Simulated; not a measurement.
Consider Ge in the diamond structure (space group Fd-3m, No. 227; a = 5.676 Å).

The other end (x = 1) is Zn in the diamond structure (space group Fd-3m, No. 227; a hypothetical phase, not in the database extracts checked): 22.61 Å³/atom, gap zero; this end may not be an ambient phase.

Computed with Kohn–Sham DFT with the PBEsol functional, run with PAW and 420 eV plane waves, without spin-orbit coupling.

Base values:

| Property | Value |
|---|---|
| Volume per atom | 22.86 Å³ |

Modification: a fraction x = 0.625 of the Ge sites is given to Zn, ordered in a cell of 8 atoms (starting symmetry Cm) and fully relaxed.

Starting cell:

```
CELL_PARAMETERS angstrom
      0.00000    -2.83161    -2.83161
     -2.83161    -2.83161     5.66322
     -5.66322     2.83161    -2.83161
ATOMIC_POSITIONS crystal
  Ge 0.87500 0.75000 0.62500
  Ge 0.37500 0.75000 0.12500
  Zn 0.62500 0.25000 0.87500
  Zn 0.12500 0.25000 0.37500
  Ge 0.31250 0.62500 0.43750
  Zn 0.81250 0.62500 0.93750
  Zn 0.06250 0.12500 0.68750
  Zn 0.56250 0.12500 0.18750
```

Task: How does this affect the volume per atom?

Result: The volume per atom falls by 5.07 Å³ (22.86 Å³ → 17.79 Å³). The open diamond network collapses on relaxation into a denser structure in which many atoms have more than four near neighbours, so the fall is that of a change of structure and not of Zn's size on a diamond site. The ordered cell is hypothetical.

Each cell is one ordered arrangement of few atoms, which overstates ordering effects compared with a random alloy. No phonon test of stability was made. All final runs are without spin polarisation. A zero or small gap of Ge can be the functional's error rather than a property of the material.
